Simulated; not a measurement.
Structure of amorphous Si₂₄O₅₁Gd₂ (periodic cell):

```xyz
77
Lattice="10.7433 0.0341 -0.0723 0.0341 10.8212 0.0093 -0.0723 0.0093 10.0063" Properties=species:S:1:pos:R:3 pbc="T T T"
Si     4.5616     1.1771     2.0510
Si     5.0390     9.2711     3.2808
Si     5.3046     3.1202     7.8226
Si     9.4301     9.6877     1.1526
Si     5.6584     4.9491     5.5907
Si     2.4913     8.4924     4.7601
Si     9.0818     2.7369     3.5839
Si     9.1671     0.7038     8.8015
Si     7.6167     1.0950     1.2322
Si     2.4009     2.3758     7.7198
Si     2.1669     5.1385     8.3285
Si     2.1003    10.5296     6.8352
Si     5.5599     7.7949     0.6400
Si    10.1441     6.2614     7.8566
Si     4.1317     3.7120     3.2653
Si     4.6719     9.5623     8.2547
Si     9.4514     5.6681     2.9631
Si     3.9546     7.0148     6.7585
Si     9.9659     9.3299     6.8570
Si     2.3369     2.7196     0.4252
Si    10.2423     8.5251     3.8844
Si     4.5405     4.8332     0.2672
Si     8.5106     6.8476     0.2751
Si     1.0423     3.7803     3.0057
O      9.6536     9.3111     5.2306
O      0.0153     2.7200     3.7300
O      8.6550     5.8594     1.5570
O      4.6175     6.4279     0.4878
O      5.2914     4.4506     4.0753
O      9.4092     7.1228     3.7224
O      1.2536     3.1633     1.5008
O      5.7744    10.5605     7.6767
O      1.9645     1.3246     6.5966
O      8.8089    10.3121     7.5793
O      7.1738     4.9396     6.0198
O      3.4724     1.7130     0.9404
O      4.4607     4.1241     1.7103
O      3.4508     6.0366     7.9765
O      4.9387     6.4019     5.6576
O      4.7439     4.0063     6.5789
O      4.8151     8.1927     7.3988
O      5.9896     9.9310     4.4148
O      9.9756     7.8250     7.4137
O      2.5461     4.0060     3.6382
O      0.8782     6.0120     8.7053
O     10.1041    10.6656    -0.0059
O      8.5425     2.0707     2.1831
O      6.6356     2.3551     7.3181
O      9.7199     1.9193     7.9506
O      8.7313     4.3657     3.6596
O      7.8647     1.2737     9.6501
O      2.5063    10.0113     5.3532
O      2.8351     4.3536     9.7785
O      1.5807     2.1065     9.1240
O     10.1782     9.5342     2.5973
O      7.9735    10.3359     1.5610
O      4.8635     9.0662     9.8166
O      1.9691     3.9027     7.3000
O      8.4430     2.0232     4.8977
O      3.1387    10.1398     8.0287
O      6.9763     7.2929     0.0153
O      6.0529     1.4235     1.4649
O      9.3803     8.2044     0.4978
O      8.9908     6.0205     9.0041
O      4.3053    10.4599     2.3942
O      3.9765     2.1952     8.1271
O      2.5702     7.4753     6.0390
O      3.7707     8.3468     3.7963
O      4.3560     2.0943     3.3918
O      1.0765     8.1395     4.0703
O     10.0431     5.1861     6.7028
O      0.6467     9.9681     7.2693
O      0.2961     5.2255     2.8501
O      5.7559     8.2483     2.1906
O      5.4536     4.1001     9.2062
Gd     6.9135     0.3162     6.0123
Gd     8.6661     3.4941     6.6920
```

All values below come from PBE, scalar-relativistic without spin-orbit coupling (plane waves to 420 eV, PAW). In the spin-polarised cell the level spacing at the Fermi energy can part levels of unlike spin.

It comes from a melt-quench run on a machine-learned potential (CHGNet), relaxed afterwards by DFT. O atoms were pushed apart under 1.9 Å during the dynamics, to hinder bonds among them. The hot cell started wider than the set density and was brought back towards it in steps. It is the lowest in DFT energy of 3 quenches. It is a model cell: composition and starting density were chosen by hand, and all elements were melted together. No dispersion term was used. Its density started from a set value of 2.58 and ended at 2.58 g/cm³. Cooling (nominally 480 K/ps over its main leg) ran many orders faster than in experiment, which tends to leave more defects and strain. One small periodic cell is one sample of the glass; other quenches scatter about these values. The volume was held where the preparation left it and the shape relaxed, at a PBE pressure of 0.5 GPa. Stress components on the final sampling reach 0.5 GPa.

Bonds are counted up to Si-Si 2.60 Å, Si-O 1.98 Å, Si-Gd 3.38 Å, O-O 1.58 Å, O-Gd 2.88 Å, Gd-Gd 4.31 Å. Two cations that share two anions don't count as bonded, nor two that share one unless they lie closer than Si-Si 2.38 Å, Si-Gd 3.28 Å, Gd-Gd 4.19 Å.

Question: Give the coordination numbers, mean bond lengths and angles.

Answer: 
The mean coordination of Si by anions is 4.00 (24 with 4); 1 close contacts or bonds to cations besides. The mean coordination of O comes out as 2.08 (47 with 2, 4 with 3), the mean coordination of Gd by anions comes out as 5.00 (2 with 5); 1 close contacts or bonds to cations besides and the mean Si-O bond comes out as 1.639 Å (spread 0.040 Å, 96 counted). The mean O-Gd bond comes out as 2.327 Å (spread 0.150 Å, 10 counted). The angles at Si and Gd count the one close Si-Gd contact (3.23 Å) as if it were a bond. So counted, the bond angle at Si comes out as mean 108.9°, spread 8.8° and the bond angle at O is mean 134.3°, spread 15.2°. The angle at Gd, with that contact counted, comes out as mean 101.0°, spread 28.6°.

Question: Which atoms depart from the most common coordination of their element, counting only bonds between cations and anions?

Answer: O34 has 3 (Si19 1.68 Å, Si8 1.77 Å, Gd76 2.56 Å); O48 has 3 (Si3 1.62 Å, Gd77 2.41 Å, Gd76 2.44 Å); O53 has 3 (Si22 1.78 Å, Si11 1.78 Å, Si20 1.84 Å); O59 has 3 (Si7 1.63 Å, Gd77 2.33 Å, Gd76 2.55 Å).

Question: List the pairs of like atoms that count as bonded by the rules above.

Answer: There are none by these rules.
